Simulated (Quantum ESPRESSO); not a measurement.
Output of a Quantum ESPRESSO run (abridged):

```
     Message from routine setup:
     using ibrav=0 with symmetry is DISCOURAGED, use correct ibrav instead
     G-vector sticks info
     --------------------
     sticks:   dense  smooth     PW     G-vecs:    dense   smooth      PW
     Sum        3493    3493    955               275517   275517   38887

     bravais-lattice index     =            0
     lattice parameter (alat)  =      12.2328  a.u.
     unit-cell volume          =    2603.5287 (a.u.)^3
     number of atoms/cell      =           16
     number of atomic types    =            3
     number of electrons       =       167.00
     number of Kohn-Sham states=          101
     kinetic-energy cutoff     =      85.0000  Ry
     charge density cutoff     =     340.0000  Ry
     scf convergence threshold =      1.0E-10
     mixing beta               =       0.3000
     number of iterations used =            8  plain     mixing
     Exchange-correlation= SLA  PW   NOGX NOGC
                           (   1   4   0   0   0   0   0)

     crystal axes: (cart. coord. in units of alat)
               a(1) = (   1.000000   0.000000   0.000000 )
               a(2) = (  -0.500000   0.866025   0.000000 )
               a(3) = (   0.000000   0.000000   1.642324 )

     reciprocal axes: (cart. coord. in units 2 pi/alat)
               b(1) = (  1.000000  0.577350 -0.000000 )
               b(2) = (  0.000000  1.154701  0.000000 )
               b(3) = (  0.000000 -0.000000  0.608893 )

     ./Mg.upf
     Pseudo is Norm-conserving, Zval = 10.0
     Using radial grid of 1510 points,  4 beta functions with:

     ./Hf.upf
     Pseudo is Norm-conserving + core correction, Zval = 12.0
     Using radial grid of 1618 points,  8 beta functions with:

     ./Bi.upf
     Pseudo is Norm-conserving + core correction, Zval = 15.0
     Using radial grid of 1456 points,  8 beta functions with:

     atomic species   valence    mass     pseudopotential
   [... lines left out ...]
        11        Mg     tau(  11) = (  0.6713000  0.8356500  0.2558700  )
        12        Mg     tau(  12) = (  0.1643500  0.3287000  0.7441300  )
        13        Mg     tau(  13) = (  0.6666667  0.3333333  0.2540700  )
        14        Mg     tau(  14) = (  0.6666667  0.3333333  0.7459300  )
        15        Hf     tau(  15) = (  0.0000000  0.0000000  0.5000000  )
        16        Bi     tau(  16) = (  0.0000000  0.0000000  0.0000000  )

     number of k points=     6  Marzari-Vanderbilt smearing, width (Ry)=  0.0073
                       cart. coord. in units 2pi/alat
        k(    1) = (   0.0000000   0.0000000   0.0000000), wk =   0.1111111
        k(    2) = (   0.0000000   0.0000000  -0.3044466), wk =   0.1111111
        k(    3) = (   0.0000000   0.3849002   0.0000000), wk =   0.6666667
        k(    4) = (   0.0000000   0.3849002  -0.3044466), wk =   0.6666667
        k(    5) = (   0.3333333   0.5773503   0.0000000), wk =   0.2222222
        k(    6) = (   0.3333333   0.5773503  -0.3044466), wk =   0.2222222

     Dense  grid:   275517 G-vectors     FFT dimensions: (  72,  72, 120)

     Initial potential from superposition of free atoms

     starting charge     166.9878, renormalised to     167.0000
     Self-consistent Calculation

     iteration #  1     ecut=    85.00 Ry     beta= 0.30
     Davidson diagonalization with overlap

---- Real-time Memory Report at c_bands before calling an iterative solver
           659 MiB given to the printing process from OS
           593 MiB allocation reported by mallinfo(arena+hblkhd)
------------------
     ethr =  1.00E-02,  avg # of iterations =  4.2

     Threshold (ethr) on eigenvalues was too large:
     Diagonalizing with lowered threshold

     Davidson diagonalization with overlap

---- Real-time Memory Report at c_bands before calling an iterative solver
           832 MiB given to the printing process from OS
           602 MiB allocation reported by mallinfo(arena+hblkhd)
------------------
     ethr =  3.94E-04,  avg # of iterations =  3.3

     total energy              =   -1935.83731817 Ry
     estimated scf accuracy    <       0.64034478 Ry

     iteration #  2     ecut=    85.00 Ry     beta= 0.30
     Davidson diagonalization with overlap

   [... lines left out ...]
------------------
     ethr =  3.83E-04,  avg # of iterations =  3.0

     total energy              =   -1936.03015771 Ry
     estimated scf accuracy    <       0.08666744 Ry

   [... 9 blocks of this kind left out ...]

     iteration # 13     ecut=    85.00 Ry     beta= 0.30
     Davidson diagonalization with overlap

---- Real-time Memory Report at c_bands before calling an iterative solver
           966 MiB given to the printing process from OS
           743 MiB allocation reported by mallinfo(arena+hblkhd)
------------------
     ethr =  2.22E-12,  avg # of iterations =  2.2

     total energy              =   -1936.03202881 Ry
     estimated scf accuracy    <          2.0E-10 Ry

     iteration # 14     ecut=    85.00 Ry     beta= 0.30
     Davidson diagonalization with overlap

---- Real-time Memory Report at c_bands before calling an iterative solver
           966 MiB given to the printing process from OS
           743 MiB allocation reported by mallinfo(arena+hblkhd)
------------------
     ethr =  1.19E-13,  avg # of iterations =  3.7
     End of self-consistent calculation

          k = 0.0000 0.0000 0.0000 ( 34457 PWs)   bands (ev):

   -69.4123 -69.4111 -69.4111 -69.3947 -69.3946 -69.1552 -69.1552 -69.1539
   -69.1539 -69.1539 -69.1539 -68.9835 -68.9822 -68.9822 -56.2299 -36.8506
   -36.8506 -36.8456 -36.8427 -36.8343 -36.8322 -36.8322 -36.8282 -36.8282
   -36.8247 -36.8247 -36.8241 -36.8241 -36.8166 -36.8158 -36.6039 -36.6037
   -36.5993 -36.5993 -36.5992 -36.5992 -36.5914 -36.5914 -36.5913 -36.5913
   -36.5905 -36.5904 -36.5652 -36.5651 -36.5566 -36.5566 -36.5565 -36.5565
   -36.4473 -36.4317 -36.4311 -36.4311 -36.4300 -36.4300 -36.3816 -36.3816
   -36.3751 -24.8231 -24.8231 -24.7435 -16.3389 -16.3389 -16.3220 -16.3195
   -16.3195  -4.9195  -0.1777   0.6287   1.7745   2.9585   2.9585   3.7261
     3.9033   3.9033   4.1299   4.1547   5.0233   5.0233   5.0280   5.0280
     5.1180   5.1190   5.2390   5.2390   5.3103   5.3103   5.3260   5.6833
     7.5209   7.5209   7.9192   8.0515   8.1547   8.1547   8.8384   8.8384
     8.8760   8.9291   8.9291   9.1226   9.4225

     occupation numbers
     1.0000   1.0000   1.0000   1.0000   1.0000   1.0000   1.0000   1.0000
     1.0000   1.0000   1.0000   1.0000   1.0000   1.0000   1.0000   1.0000
     1.0000   1.0000   1.0000   1.0000   1.0000   1.0000   1.0000   1.0000
     1.0000   1.0000   1.0000   1.0000   1.0000   1.0000   1.0000   1.0000
     1.0000   1.0000   1.0000   1.0000   1.0000   1.0000   1.0000   1.0000
     1.0000   1.0000   1.0000   1.0000   1.0000   1.0000   1.0000   1.0000
     1.0000   1.0000   1.0000   1.0000   1.0000   1.0000   1.0000   1.0000
     1.0000   1.0000   1.0000   1.0000   1.0000   1.0000   1.0000   1.0000
     1.0000   1.0000   1.0000   1.0000   1.0000   1.0000   1.0000   1.0000
     1.0000   1.0000   1.0000   1.0000   1.0000   1.0000   1.0000   1.0000
     1.0000   1.0000   1.0000   1.0000   1.0000   1.0000   1.0000   1.0000
     0.0000   0.0000   0.0000   0.0000   0.0000   0.0000   0.0000   0.0000
     0.0000   0.0000   0.0000   0.0000   0.0000

          k = 0.0000 0.0000-0.3044 ( 34330 PWs)   bands (ev):

   [... lines left out ...]
     the Fermi energy is     6.1424 ev
!    total energy              =   -1936.03202881 Ry
   [... lines left out ...]
     atom    4 type  1   force =     0.00248388    0.00143407    0.00000000
     atom    5 type  1   force =     0.00000000   -0.00286814    0.00000000
     atom    6 type  1   force =    -0.00248388    0.00143407    0.00000000
     atom    7 type  1   force =    -0.00812228    0.00468940    0.00360046
     atom    8 type  1   force =     0.00812228    0.00468940   -0.00360046
     atom    9 type  1   force =     0.00000000   -0.00937880    0.00360046
     atom   10 type  1   force =    -0.00812228    0.00468940   -0.00360046
     atom   11 type  1   force =     0.00812228    0.00468940    0.00360046
     atom   12 type  1   force =     0.00000000   -0.00937880   -0.00360046
     atom   13 type  1   force =     0.00000000    0.00000000   -0.00168028
     atom   14 type  1   force =    -0.00000000   -0.00000000    0.00168028
     atom   15 type  2   force =     0.00000000   -0.00000000    0.00000000
     atom   16 type  3   force =     0.00000000    0.00000000    0.00000000

     Total force =     0.025266     Total SCF correction =     0.000037

          total   stress  (Ry/bohr**3)                   (kbar)     P=      -40.26
  -0.00024860   0.00000000   0.00000000          -36.57        0.00        0.00
   0.00000000  -0.00024860   0.00000000            0.00      -36.57        0.00
   0.00000000   0.00000000  -0.00032392            0.00        0.00      -47.65

   JOB DONE.
```

### Question
What input produced this log?

### Answer
Other spellings and defaults could give the same log, and not every line can be read from it. The input that was run (DFT, LDA (PW92), plane waves, PseudoDojo standard norm-conserving (LDA) pseudopotentials):

```fortran
&CONTROL
  calculation = 'scf'
  prefix = 'hfmg14bi'
  outdir = './tmp'
  pseudo_dir = './'
  verbosity = 'high'
  tprnfor = .true.
  tstress = .true.
/
&SYSTEM
  ibrav = 0
  nat = 16
  ntyp = 3
  ecutwfc = 85
  occupations = 'smearing'
  smearing = 'marzari-vanderbilt'
  degauss = 0.0073499
/
&ELECTRONS
  conv_thr = 1.0d-10
  mixing_beta = 0.3
/
ATOMIC_SPECIES
Mg    24.3050  Mg.upf
Hf   178.4900  Hf.upf
Bi   208.9804  Bi.upf
CELL_PARAMETERS {bohr}
  12.2327547654     0.0000000000     0.0000000000
  -6.1163773827    10.5938763851     0.0000000000
   0.0000000000     0.0000000000    20.0901508624
ATOMIC_POSITIONS {angstrom}
Mg    4.8433679049    2.7963197637    0.0000000000
Mg    3.2366475242    0.0133984307    0.0000000000
Mg    1.6299271435    2.7963197637    0.0000000000
Mg   -1.5995350232    2.8138666625    5.3156250000
Mg    0.0000000000    5.5843425912    5.3156250000
Mg    1.5995350232    2.8138666625    5.3156250000
Mg   -1.6408184624    4.6846856197    2.7202179375
Mg    1.6408184624    4.6846856197    7.9110320625
Mg    0.0000000000    1.8427046768    2.7202179375
Mg   -1.6408184624    4.6846856197    7.9110320625
Mg    1.6408184624    4.6846856197    2.7202179375
Mg    0.0000000000    1.8427046768    7.9110320625
Mg    3.2366475242    1.8686793194    2.7010816875
Mg    3.2366475242    1.8686793194    7.9301683125
Hf    0.0000000000    0.0000000000    5.3156250000
Bi    0.0000000000    0.0000000000    0.0000000000
K_POINTS {automatic}
3 3 2  0 0 0
```

The starting cell comes from a database of computed structures (which also holds hypothetical and non-ambient phases and stackings), without a prior relaxation at this level. Its lattice was rescaled by a random factor within 2.5 % of one. With a pressure of about -4 GPa the cell is away from its equilibrium volume at this level.
